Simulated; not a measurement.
**AlN, response to strain**

Take AlN in the zinc blende structure (space group F-43m, No. 216; a = 4.378 Å) as the base. Axes: x, y, z lie along the cube axes.

Strains are applied to the cell and any free atomic positions relax.

The values are results of PBEsol (plane waves to 420 eV, PAW, no SOC), not measurements.

Notes on the quantities. energy relative to the base: free energy F; pressure: mean of the normal stresses, compression positive.

```csv
variant,band gap,energy relative to the base,pressure,shortest interatomic distance,smallest direct gap
base,3.19 eV,0 meV/atom,-0.01 GPa,189.6 pm,4.06 eV
tensor shear ε_xy = +0.57 %,3.14 eV,+0.8 meV/atom,0.00 GPa,189.3 pm,4.01 eV
tensor shear ε_xy = +1.71 %,3.01 eV,+6.9 meV/atom,0.06 GPa,188.7 pm,3.88 eV
tensor shear ε_xy = +1.43 %,3.04 eV,+4.8 meV/atom,0.04 GPa,188.8 pm,3.91 eV
tensor shear ε_xy = +0.86 %,…,+1.7 meV/atom,0.01 GPa,189.1 pm,3.98 eV
tensor shear ε_xy = +0.29 %,3.17 eV,+0.2 meV/atom,-0.01 GPa,189.4 pm,4.03 eV
tensor shear ε_xy = +1.14 %,3.08 eV,+3.0 meV/atom,0.02 GPa,…,3.95 eV
tensor shear ε_xy = +2.00 %,2.97 eV,+9.4 meV/atom,0.09 GPa,188.5 pm,3.85 eV
```

### Question
What belongs in the blanks?

### Answer

- tensor shear ε_xy = +0.86 %, band gap: 3.11 eV
- tensor shear ε_xy = +1.14 %, shortest interatomic distance: 188.9 pm

No phonon test of stability was made. This is not the structure that AlN has at room temperature and ambient pressure.

The program is a first-principles code.
